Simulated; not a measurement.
The slab is wurtzite AlN(10-10), 3x2 cell, 3 double layers, lowest double layer fixed; cell 9.3 x 10.0 Å; about 6 Å thick over its heavy atoms, 24 atoms held. Computed with PBE-D3(BJ) (plane waves to 420 eV, PAW). k mesh 1 x 1 x 1. The slab states were run without spin polarisation. A thicker slab, a larger cell or a denser mesh can move such energies by a tenth of an eV or more. All energies are electronic energies at 0 K, without vibrations. Relaxed states are local minima reached from one prepared geometry each.

Two relaxed structures of one slab. First:

```
atom    x (Å)  y (Å)   z (Å)
------  -----  -----  ------
N(3)    1.562  4.340   6.359
Al(14)  1.565  7.413   6.448
Al(16)  1.565  4.956   4.510
N(24)   3.114  1.859   7.220
N(27)   4.665  4.340   6.359
N(36)   3.115  6.839   7.219
Al(37)  3.113  5.060   7.059
Al(38)  4.664  7.413   6.445
Al(40)  4.663  4.956   4.510
Ge(a0)  3.291  5.326  10.053
H(a1)   3.073  4.305   8.858
H(a2)   2.073  6.241  10.110
H(a3)   4.620  6.037   9.809
H(a4)   3.357  4.365  11.257
```

Second:

```csv
atom,x (Å),y (Å),z (Å)
N(3),1.587,4.362,6.370
Al(14),1.516,7.420,6.371
Al(16),1.580,4.937,4.533
N(24),3.114,1.860,7.202
N(27),4.641,4.363,6.370
N(36),3.114,6.861,7.240
Al(37),3.114,4.906,7.333
Al(38),4.713,7.420,6.372
Al(40),4.648,4.937,4.533
Ge(a0),3.114,7.504,8.987
H(a1),3.114,4.677,8.932
H(a2),3.113,9.131,8.790
H(a3),4.417,7.251,9.746
H(a4),1.811,7.249,9.747
```

Problem. The tables list only the molecule and some of the slab's atoms. Among the atoms listed, which bonds form or break from the first structure to the second, and what is the energy change?

Solution. 
```json
[
 {"pair": "N(36)-Ge(a0)", "first (Å)": "3.22", "second (Å)": "1.86", "change": "forms"},
 {"pair": "Al(37)-H(a1)", "first (Å)": "1.95", "second (Å)": "1.62", "change": "forms"},
 {"pair": "Ge(a0)-H(a1)", "first (Å)": "1.59", "second (Å)": "2.83", "change": "breaks"}
]
```
Energy change -1.38 eV.
